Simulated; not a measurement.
Band offsets of ZnSe less GaAs at a (110) junction, both in the zinc blende type on the lattice of InP, plain interfaces, from a 10/6 superlattice relaxed at PBE. Every level ran on that geometry; hybrids on coarser meshes.

Levels used, each named beside its values: PBE (plane waves to 420 eV, PAW); HSE06 (plane waves to 420 eV, PAW); HSE06 with spin-orbit coupling (plane waves to 420 eV, PAW). Geometries and values that name no level are of the first. Values not marked SOC have no spin–orbit coupling; PBE gaps are too small against experiment. Its k-point mesh 7×5×1, Fermi–Dirac width 0.01 eV. HSE06 ran on meshes of its own (5×4×5, 4×3×1, 4×3×4); its edges and gaps are taken over the mesh and over extra points off it, mostly where PBE has its edges.

```
level      valence offset (eV)  conduction offset (eV)  alignment
---------  -------------------  ----------------------  ---------
HSE06                    -0.99                   +0.49          –
HSE06+SOC                -0.96                   +0.48     type I
```

Question: Why is there no PBE row?

Answer: PBE closes the gap, or all but closes it, in a layer or in the superlattice, so band counts don't tell its edges and its line-up can't be trusted.
